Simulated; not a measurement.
# Ni2Si (1 0 0) on silicon (1 1 1) (film strained to the substrate, started from cuts of the bulks and a machine-learned relaxation; slabs Si20 and Si6Ni14, which can lie off the formulas)

A periodic stack without vacuum, Ni2Si (1 0 0) on silicon (1 1 1) (film strained to the substrate, started from cuts of the bulks and a machine-learned relaxation; slabs Si20 and Si6Ni14, which can lie off the formulas): substrate slab Si20, film Si6Ni14, surface cells [[-1, 2], [-1, 0]] and [[0, 1], [-1, 0]], film strained by -5.3 and +3.7 %, outermost planes Si/Si and Ni/Ni as cut, which need not be the usual terminations and can put a slab off its formula.

The start was prepared with a machine-learned potential, and the result is one local minimum, with the in-plane cell held and forces under 0.04 eV/Å; the film can end far from its bulk form.

These are PBE (plane waves to 420 eV, PAW) values and carry that method's errors. No spin–orbit coupling; the runs are not spin-polarised; PBE gaps are too small against experiment. Its k-point mesh 4×7×1, Fermi–Dirac width 0.05 eV.

The interface area is 25.9 Å². The period is 24.47 Å. The heights between the nearest atoms of the two slabs at the two interfaces is 2.13 and 1.25 Å, the Ni–Si contacts across the interfaces within 1.22 times the sum of covalent radii is 10, mean 2.39 Å and the hole barrier (PBE, at the middle of a substrate layer that carries a field) is 0.12 eV. The electron barrier (PBE, at the middle of a substrate layer that carries a field) comes out as 0.49 eV and the slope of the mean potential energy in the substrate is +7.8 MV/cm × e. Across the thin silicon layer this slope shifts the bands by more than silicon's PBE gap, and the two interfaces differ, so the mid-layer barriers are not the Schottky barriers of either interface.

```yaml
crystal:
  lattice:
    - [6.69914, -0.00007, 0.05585]
    - [0.00002, 3.86788, 0.00449]
    - [0.49081, -1.73831, 24.47101]
  atoms:
    - { symbol: Si, position: [0.46033, 0.69349, 0.05316] }
    - { symbol: Si, position: [0.95488, 0.19414, 0.05504] }
    - { symbol: Si, position: [0.79886, 0.66146, 0.01751] }
    - { symbol: Si, position: [0.30200, 0.16033, 0.01665] }
    - { symbol: Si, position: [0.13372, 0.68204, 0.18173] }
    - { symbol: Si, position: [0.63309, 0.18409, 0.18104] }
    - { symbol: Si, position: [0.46925, 0.66972, 0.14908] }
    - { symbol: Si, position: [0.97101, 0.16749, 0.15003] }
    - { symbol: Si, position: [0.78410, 0.74677, 0.31063] }
    - { symbol: Si, position: [0.28449, 0.24651, 0.31048] }
    - { symbol: Si, position: [0.12112, 0.73222, 0.27854] }
    - { symbol: Si, position: [0.62081, 0.23243, 0.27819] }
    - { symbol: Si, position: [0.43660, 0.80359, 0.43994] }
    - { symbol: Si, position: [0.93863, 0.30350, 0.43987] }
    - { symbol: Si, position: [0.77386, 0.78926, 0.40770] }
    - { symbol: Si, position: [0.27459, 0.28903, 0.40716] }
    - { symbol: Si, position: [0.08844, 0.86236, 0.57274] }
    - { symbol: Si, position: [0.59372, 0.36063, 0.56858] }
    - { symbol: Si, position: [0.42413, 0.84669, 0.53688] }
    - { symbol: Si, position: [0.93088, 0.34646, 0.53664] }
    - { symbol: Si, position: [0.73406, 0.91035, 0.67562] }
    - { symbol: Si, position: [0.22263, 0.41899, 0.69534] }
    - { symbol: Ni, position: [0.56127, 0.40329, 0.65999] }
    - { symbol: Ni, position: [0.06799, 0.90549, 0.66560] }
    - { symbol: Ni, position: [0.09457, 0.95050, 0.76641] }
    - { symbol: Ni, position: [0.50325, 0.44743, 0.75991] }
    - { symbol: Ni, position: [0.40503, 0.92411, 0.70706] }
    - { symbol: Ni, position: [0.88002, 0.42781, 0.71569] }
    - { symbol: Si, position: [0.88933, 0.46995, 0.80938] }
    - { symbol: Si, position: [0.67308, 0.01354, 0.91520] }
    - { symbol: Si, position: [0.39981, 0.96872, 0.80840] }
    - { symbol: Si, position: [0.17452, 0.50898, 0.92558] }
    - { symbol: Ni, position: [0.58158, 0.49571, 0.85726] }
    - { symbol: Ni, position: [0.97431, 0.99566, 0.86365] }
    - { symbol: Ni, position: [0.02661, 0.02178, 0.96573] }
    - { symbol: Ni, position: [0.49517, 0.50417, 0.96089] }
    - { symbol: Ni, position: [0.21626, 0.47920, 0.83266] }
    - { symbol: Ni, position: [0.34059, 0.99727, 0.90316] }
    - { symbol: Ni, position: [0.72638, 0.95600, 0.77804] }
    - { symbol: Ni, position: [0.84434, 0.51644, 0.92494] }
```
